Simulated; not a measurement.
A structure of (Sc,Zr)Al3 alloy cell Al6ScZr (Cu3Au (L1_2) type start) off equilibrium:

```xyz
16
Lattice="4.1130 4.1101 4.1101 -4.1130 4.1101 -4.1101 -4.1130 -4.1101 4.1101" Properties=species:S:1:pos:R:3 pbc="T T T"
Sc    -4.1130     0.0000     0.0000
Sc     0.0000     0.0000     0.0000
Zr     0.0000     0.0000     4.1101
Zr     0.0000     4.1101     0.0000
Al    -2.0565     0.0000     2.0573
Al    -2.0565     4.1101    -2.0528
Al    -2.0565     4.1101     2.0528
Al     2.0565     4.1101     2.0528
Al    -4.1130     2.0551     2.0551
Al     0.0000     2.0551     2.0551
Al    -4.1130    -2.0550     2.0551
Al    -4.1130     2.0551    -2.0551
Al    -2.0565     2.0573     0.0000
Al    -2.0565    -2.0528     4.1101
Al     2.0565     2.0528     4.1101
Al    -2.0565     2.0528     4.1101
```

Computed with PBE (plane waves to 420 eV, PAW). No spin–orbit coupling. Its k-point mesh 6×6×6, Fermi–Dirac width 0.05 eV.

What forces act on the atoms (eV/Å, in the order given), and what is the pressure?


```
atom     Fx      Fy      Fz
----  -----  ------  ------
Sc1   0.000   0.000   0.000
Sc2   0.000   0.000   0.000
Zr3   0.000   0.000   0.000
Zr4   0.000   0.000   0.000
Al5   0.000   0.000  -0.140
Al6   0.000   0.000  -0.140
Al7   0.000   0.000   0.140
Al8   0.000   0.000   0.140
Al9   0.000   0.000   0.000
Al10  0.000   0.000   0.000
Al11  0.000   0.000   0.000
Al12  0.000   0.000   0.000
Al13  0.000  -0.140   0.000
Al14  0.000  -0.140   0.000
Al15  0.000   0.140   0.000
Al16  0.000   0.140   0.000
```

Pressure: -0.38 GPa.
